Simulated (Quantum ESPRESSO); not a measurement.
**A self-consistent single point of CaNi5 (P6/mmm, 6 atoms in the cell) with Quantum ESPRESSO**

Level of theory: PBEsol, PSlibrary PAW (PBE) pseudopotentials (plane waves; Quantum ESPRESSO).

Input:

```fortran
&CONTROL
  calculation = 'scf',
  prefix = 'run',
  outdir = './tmp/',
  pseudo_dir = './',
  tprnfor = .true.,
  tstress = .true.,
/
&SYSTEM
  ibrav = 0,
  nat = 6,
  ntyp = 2,
  ecutwfc = 50,
  ecutrho = 300,
  occupations = 'smearing',
  smearing = 'fd',
  degauss = 0.0073499,
  nspin = 2,
  starting_magnetization(2) = 0.200,
  input_dft = 'pbesol',
/
&ELECTRONS
  conv_thr = 1.0e-11,
  mixing_beta = 0.2,
/
ATOMIC_SPECIES
Ca    40.0780  Ca.pbe-spn-kjpaw_psl.1.0.0.UPF
Ni    58.6934  Ni.pbe-n-kjpaw_psl.1.0.0.UPF
CELL_PARAMETERS {angstrom}
   4.87494007     0.00000000     0.00000000
  -2.43747003     4.22182194     0.00000000
   0.00000000     0.00000000     3.89507000
ATOMIC_POSITIONS {crystal}
Ca    0.00000000    0.00000000    0.00000000
Ni    0.50000000    0.00000000    0.50000000
Ni    0.50000000    0.50000000    0.50000000
Ni    0.00000000    0.50000000    0.50000000
Ni    0.33333333    0.66666667    0.00000000
Ni    0.66666667    0.33333333    0.00000000
K_POINTS {automatic}
5 5 6  0 0 0
```

Output, abridged:

```
     file Ca.pbe-spn-kjpaw_psl.1.0.0.UPF: wavefunction(s)  3S renormalized
     file Ni.pbe-n-kjpaw_psl.1.0.0.UPF: wavefunction(s)  4S 3D renormalized

     Message from routine setup:
     using ibrav=0 with symmetry is DISCOURAGED, use correct ibrav instead
     G-vector sticks info
     --------------------
     sticks:   dense  smooth     PW     G-vecs:    dense   smooth      PW
     Sum        1759    1159    349                47555    25887    4145

     bravais-lattice index     =            0
     lattice parameter (alat)  =       9.2123  a.u.
     unit-cell volume          =     540.9798 (a.u.)^3
     number of atoms/cell      =            6
     number of atomic types    =            2
     number of electrons       =        60.00
     number of Kohn-Sham states=           36
     kinetic-energy cutoff     =      50.0000  Ry
     charge density cutoff     =     300.0000  Ry
     scf convergence threshold =      1.0E-11
     mixing beta               =       0.2000
     number of iterations used =            8  plain     mixing
     Exchange-correlation= PBESOL
                           (   1   4  10   8   0   0   0)

     crystal axes: (cart. coord. in units of alat)
               a(1) = (   1.000000   0.000000   0.000000 )
               a(2) = (  -0.500000   0.866025   0.000000 )
               a(3) = (   0.000000   0.000000   0.798999 )

     reciprocal axes: (cart. coord. in units 2 pi/alat)
               b(1) = (  1.000000  0.577350 -0.000000 )
               b(2) = (  0.000000  1.154701  0.000000 )
               b(3) = (  0.000000 -0.000000  1.251567 )

     ./Ca.pbe-spn-kjpaw_psl.1.0.0.UPF
     Pseudo is Projector augmented-wave + core cor, Zval = 10.0
     Shape of augmentation charge: PSQ
     Using radial grid of 1169 points,  6 beta functions with:
     Q(r) pseudized with 0 coefficients

     ./Ni.pbe-n-kjpaw_psl.1.0.0.UPF
   [... lines left out ...]
     Ni              0.200

     24 Sym. Ops., with inversion, found

   Cartesian axes

     site n.     atom                  positions (alat units)
         1        Ca     tau(   1) = (   0.0000000   0.0000000   0.0000000  )
         2        Ni     tau(   2) = (   0.5000000   0.0000000   0.3994993  )
         3        Ni     tau(   3) = (   0.2500000   0.4330127   0.3994993  )
         4        Ni     tau(   4) = (  -0.2500000   0.4330127   0.3994993  )
         5        Ni     tau(   5) = (  -0.0000000   0.5773503   0.0000000  )
         6        Ni     tau(   6) = (   0.5000000   0.2886751   0.0000000  )

     number of k points=    20  Fermi-Dirac smearing, width (Ry)=  0.0073
                       cart. coord. in units 2pi/alat
        k(    1) = (   0.0000000   0.0000000   0.0000000), wk =   0.0066667
        k(    2) = (   0.0000000   0.0000000   0.2085945), wk =   0.0133333
        k(    3) = (   0.0000000   0.0000000   0.4171889), wk =   0.0133333
   [... 17 lines left out ...]

     Dense  grid:    47555 G-vectors     FFT dimensions: (  54,  54,  45)

     Smooth grid:    25887 G-vectors     FFT dimensions: (  45,  45,  36)

     Initial potential from superposition of free atoms

     starting charge      59.9940, renormalised to      60.0000
     Self-consistent Calculation

     iteration #  1     ecut=    50.00 Ry     beta= 0.20
     Davidson diagonalization with overlap
     ethr =  1.00E-02,  avg # of iterations =  4.2

     Threshold (ethr) on eigenvalues was too large:
     Diagonalizing with lowered threshold

     Davidson diagonalization with overlap
     ethr =  9.48E-04,  avg # of iterations =  3.0

     total energy              =   -1047.43742132 Ry
     estimated scf accuracy    <       0.47482370 Ry

     total magnetization       =     3.55 Bohr mag/cell
     absolute magnetization    =     3.71 Bohr mag/cell

     iteration #  2     ecut=    50.00 Ry     beta= 0.20
     Davidson diagonalization with overlap
     ethr =  7.91E-04,  avg # of iterations =  4.2

     total energy              =   -1047.47015440 Ry
     estimated scf accuracy    <       0.59748935 Ry

     total magnetization       =     3.76 Bohr mag/cell
     absolute magnetization    =     4.00 Bohr mag/cell

     iteration #  3     ecut=    50.00 Ry     beta= 0.20
     Davidson diagonalization with overlap
   [... lines left out ...]
     absolute magnetization    =     3.91 Bohr mag/cell

   [... 22 blocks of this kind left out ...]

     iteration # 26     ecut=    50.00 Ry     beta= 0.20
     Davidson diagonalization with overlap
     ethr =  1.57E-13,  avg # of iterations =  3.5

     total energy              =   -1047.62316675 Ry
     estimated scf accuracy    <          3.0E-11 Ry

     total magnetization       =     1.77 Bohr mag/cell
     absolute magnetization    =     2.10 Bohr mag/cell

     iteration # 27     ecut=    50.00 Ry     beta= 0.20
     Davidson diagonalization with overlap
     ethr =  1.00E-13,  avg # of iterations =  2.0

     Magnetic moment per site  (integrated on atomic sphere of radius R)
     atom   1 (R=0.238)  charge=  8.3088  magn= -0.0224
     atom   2 (R=0.203)  charge=  8.5332  magn=  0.4018
     atom   3 (R=0.203)  charge=  8.5332  magn=  0.4018
     atom   4 (R=0.203)  charge=  8.5332  magn=  0.4018
     atom   5 (R=0.203)  charge=  8.5402  magn=  0.3619
     atom   6 (R=0.203)  charge=  8.5402  magn=  0.3619
     End of self-consistent calculation

 ------ SPIN UP ------------

          k = 0.0000 0.0000 0.0000 (  3239 PWs)   bands (ev):

   -27.7743  -8.9753  -8.9753  -8.9058   3.6686   7.1566   8.2221   8.2221
     8.2418   8.3385   8.3385   8.5551   8.5991   8.5991   8.7534   9.4071
     9.4071   9.8384   9.8384  10.2290  10.2290  10.2466  10.6328  10.6627
    10.6627  10.8904  10.8904  11.4631  11.5102  11.5102  12.8113  13.1678
    13.5726  13.5726  14.2919  14.2919

          k = 0.0000 0.0000 0.2086 (  3251 PWs)   bands (ev):

   -27.7728  -8.9731  -8.9731  -8.9320   3.9719   7.2149   7.7370   8.0979
     8.0979   8.4419   8.4419   8.5997   8.6890   8.6890   9.4820   9.5817
     9.5817   9.6241   9.6241  10.1061  10.5195  10.5195  10.6226  10.6704
    10.6704  10.9323  10.9323  11.2056  11.2056  11.4632  11.7861  12.7600
    13.4393  13.4393  14.1198  14.1198

   [... 18 blocks of this kind left out ...]

 ------ SPIN DOWN ----------

          k = 0.0000 0.0000 0.0000 (  3239 PWs)   bands (ev):

   -27.7916  -8.9947  -8.9947  -8.9261   3.6700   7.3751   8.4644   8.4644
     8.5961   8.6712   8.6712   8.7797   8.9155   8.9786   8.9786   9.7961
     9.7961  10.0843  10.0843  10.5834  10.6072  10.6072  10.9690  10.9690
    10.9857  11.2596  11.2596  12.0018  12.0018  12.0487  12.9931  13.1530
    13.8059  13.8059  14.3294  14.3294

          k = 0.0000 0.0000 0.2086 (  3251 PWs)   bands (ev):

   -27.7901  -8.9925  -8.9925  -8.9526   3.9745   7.4235   8.0270   8.3846
     8.3846   8.7660   8.7660   8.8118   9.0578   9.0578   9.7146   9.9059
     9.9059   9.9396   9.9396  10.4397  10.8758  10.8758  10.9747  10.9766
    10.9766  11.3066  11.3066  11.6657  11.6657  11.8605  12.0487  12.9283
    13.6517  13.6517  14.1710  14.1710

   [... 18 blocks of this kind left out ...]

     the Fermi energy is    11.5385 ev

!    total energy              =   -1047.62316675 Ry
     estimated scf accuracy    <          9.3E-12 Ry
     smearing contrib. (-TS)   =      -0.02000212 Ry
     internal energy E=F+TS    =   -1047.60316463 Ry

     The total energy is F=E-TS. E is the sum of the following terms:
     one-electron contribution =    -116.60037598 Ry
     hartree contribution      =     135.16030999 Ry
     xc contribution           =    -218.61381792 Ry
     ewald contribution        =    -374.51147124 Ry
     one-center paw contrib.   =    -473.03780948 Ry

     total magnetization       =     1.77 Bohr mag/cell
     absolute magnetization    =     2.10 Bohr mag/cell

     convergence has been achieved in  27 iterations

     Forces acting on atoms (cartesian axes, Ry/au):

     atom    1 type  1   force =     0.00000000    0.00000000    0.00000000
   [... zero for the other atoms too ...]

     Total force =     0.000000     Total SCF correction =     0.000000

          total   stress  (Ry/bohr**3)                   (kbar)     P=      -27.29
  -0.00017572   0.00000000   0.00000000          -25.85        0.00        0.00
   0.00000000  -0.00017572   0.00000000            0.00      -25.85        0.00
   0.00000000  -0.00000000  -0.00020518            0.00       -0.00      -30.18

   JOB DONE.
```

The run converged in 27 iterations.

The starting cell comes from a database of computed structures (which also holds hypothetical and non-ambient phases and stackings), without a prior relaxation at this level. The moments shrank to a small part of their start, a low-spin state that need not be the lowest.

Cost on one core of a shared machine: roughly 7 min.
